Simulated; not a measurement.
This concerns the energy of the reaction as written. Reaction: 2 cell B + 4 H2O (gas) → cell A. A negative value means that the right-hand side lies lower.

Cell A: a slab of AlN (wurtzite, P6₃mc) cut along (1 0 -1 0), 60 atoms, rectangular cell of 6.26 × 5.02 Å (31.4 Å²), symmetry Pmc2₁, 19.4 Å thick under 16 Å of vacuum, in-plane vectors held at the crystal's; planes from bottom to top: H2 | O2 | H2 | Al2N2 × 12 | H2 | O2 | H2; added, foreign or displaced atoms, above the top plane and below the bottom plane: four times OH bound through O to 1 Al at 1.74 Å; four times H bound to 1 N at 1.04 Å; spin state with PBE: run without spin, k-point mesh 4×5×1.
```xyz
60
Lattice="6.2604 0.0000 0.0000 0.0000 5.0180 0.0000 0.0000 0.0000 35.5402" Properties=species:S:1:pos:R:3 pbc="T T T"
Al     1.5651     2.4781    11.4533
Al     3.1302     4.9410    10.5061
N      1.5651     4.3724    11.4467
N      3.1302     1.8362    10.5837
Al     6.2604     2.4549    14.1568
Al     1.5651     4.9612    13.2474
N      6.2604     4.3693    14.1565
N      1.5651     1.8601    13.2479
Al     4.6953     2.4536    16.8666
Al     6.2604     4.9622    15.9623
N      4.6953     4.3685    16.8669
N      6.2604     1.8594    15.9623
Al     3.1302     2.4532    19.5778
Al     4.6953     4.9627    18.6735
N      3.1302     4.3684    19.5778
N      4.6953     1.8594    18.6733
Al     1.5651     2.4522    22.2928
Al     3.1302     4.9639    21.3834
N      1.5651     4.3691    22.2923
N      3.1302     1.8603    21.3837
Al     6.2604     2.4320    25.0341
Al     1.5651     4.9871    24.0869
N      6.2604     4.3452    24.9565
N      1.5651     1.8633    24.0935
Al     4.6953     2.4781    11.4533
Al     6.2604     4.9410    10.5061
N      4.6953     4.3724    11.4467
N      6.2604     1.8362    10.5837
Al     3.1302     2.4549    14.1568
Al     4.6953     4.9612    13.2474
N      3.1302     4.3693    14.1565
N      4.6953     1.8601    13.2479
Al     1.5651     2.4536    16.8666
Al     3.1302     4.9622    15.9623
N      1.5651     4.3685    16.8669
N      3.1302     1.8594    15.9623
Al     6.2604     2.4532    19.5778
Al     1.5651     4.9627    18.6735
N      6.2604     4.3684    19.5778
N      1.5651     1.8594    18.6733
Al     4.6953     2.4522    22.2928
Al     6.2604     4.9639    21.3834
N      4.6953     4.3691    22.2923
N      6.2604     1.8603    21.3837
Al     3.1302     2.4320    25.0341
Al     4.6953     4.9871    24.0869
N      3.1302     4.3452    24.9565
N      4.6953     1.8633    24.0935
O      3.1302     4.2603     8.9007
H      3.1302     4.7701     8.0857
H      3.1302     2.2688     9.6434
O      6.2604     1.7513    26.6394
H      6.2604     2.2611    27.4544
H      6.2604     4.7779    25.8967
O      6.2604     4.2603     8.9007
H      6.2604     4.7701     8.0857
H      6.2604     2.2688     9.6434
O      3.1302     1.7513    26.6394
H      3.1302     2.2611    27.4544
H      3.1302     4.7779    25.8967
```

Cell B: a slab of AlN (wurtzite, P6₃mc) cut along (1 0 -1 0), 24 atoms, rectangular cell of 3.13 × 5.02 Å (15.7 Å²), symmetry Pmc2₁, 14.4 Å thick under 16 Å of vacuum, in-plane vectors held at the crystal's; planes from bottom to top: AlN × 12; all atoms within 0.5 Å of the crystal's sites, so no reconstruction; spin state with PBE: run without spin, k-point mesh 9×6×1.
```
CELL_PARAMETERS angstrom
      3.13021     0.00000     0.00000
      0.00000     5.01804     0.00000
      0.00000     0.00000    30.45783
ATOMIC_POSITIONS crystal
  Al 0.50000 0.49214 0.28962
  Al 0.00000 0.02512 0.27135
  N  0.50000 0.87406 0.29211
  N  0.00000 0.37584 0.26414
  Al 0.00000 0.49628 0.38090
  Al 0.50000 0.00110 0.35301
  N  0.00000 0.87894 0.38141
  N  0.50000 0.38002 0.35179
  Al 0.50000 0.49820 0.47021
  Al 0.00000 0.99896 0.44094
  N  0.50000 0.87960 0.47035
  N  0.00000 0.37973 0.44069
  Al 0.00000 0.49896 0.55906
  Al 0.50000 0.99820 0.52979
  N  0.00000 0.87973 0.55931
  N  0.50000 0.37960 0.52965
  Al 0.50000 0.50110 0.64699
  Al 0.00000 0.99628 0.61910
  N  0.50000 0.88002 0.64821
  N  0.00000 0.37894 0.61859
  Al 0.00000 0.52512 0.72865
  Al 0.50000 0.99214 0.71038
  N  0.00000 0.87584 0.73586
  N  0.50000 0.37406 0.70789
```

Reference: an isolated H2O molecule (singlet) in a box of 11 × 13 × 13 Å.

Plane-wave PAW calculations with the program, its default PAW set, cutoff 420 eV, 500 eV for r2SCAN. The structures are at rest with PBE, within the held lattices; other levels are single points on them. HSE06 runs on coarser k-point meshes, mended by the PBE difference between the two meshes. Neutral cells; Fermi-Dirac smearing of at most 0.05 eV in the solids, energies taken to zero width. The lattices are those relaxed with PBE, so at other levels the solids can be strained, which adds to the spread. Larger cells are relaxed from a start prepared with the learned potential CHGNet, on a coarser mesh till forces fall under 0.03 eV/Å, which some starts already meet. A dispersion term (D3(BJ), or D4 for r2SCAN) was computed beside these levels and is taken off wherever the name lacks it. Nuclei at rest; no vibrational terms. Cells are local rest points, mostly with their start's symmetry. No correction for cell size. The cells' k-point meshes differ in density, so the last digit is unsettled. Cell A has symmetry Pmc2₁ and got no random move, so less symmetric positions, which may lie lower, weren't tried.

**Question.** What value does PBE give?

**Answer.** -10.45 eV, for 2 cell B + 4 H2O (gas) → cell A.

**Question.** What do the other levels give, and how wide is the spread?

**Answer.** 
```csv
Method,value (eV),less PBE
r2SCAN,-11.68,-1.23
HSE06,-11.07,-0.62
```

The levels span 1.23 eV, from r2SCAN (-11.68) to PBE (-10.45).
